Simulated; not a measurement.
The parent structure is PbS in the rock salt structure (space group Fm-3m, No. 225; a = 5.9030 Å).

Levels (PAW): PBEsol (420 eV, no SOC); r2SCAN (500 eV, without spin-orbit coupling); HSE06 (420 eV, scalar-relativistic without spin-orbit coupling).

At the geometry relaxed with PBEsol, these levels gave the following band gaps, in shuffled order: (a) 0.19 eV, (b) 0.72 eV, (c) 0.55 eV.

Match each gap to its level.

(a) PBEsol; (b) HSE06; (c) r2SCAN.

Single points use the geometry relaxed with PBEsol. The hybrid gap comes from the SCF mesh plus the semilocal run's edge points and a few special points and is an upper bound. With Pb present, leaving out spin-orbit coupling can change the band edges. No phonon test of stability was made. The base started in Pnma and relaxed to Fm-3m at this level. PbS is a narrow-gap semiconductor in reality too, and spin-orbit coupling lowers its gap at L, so these gaps should not be set directly against measured ones.
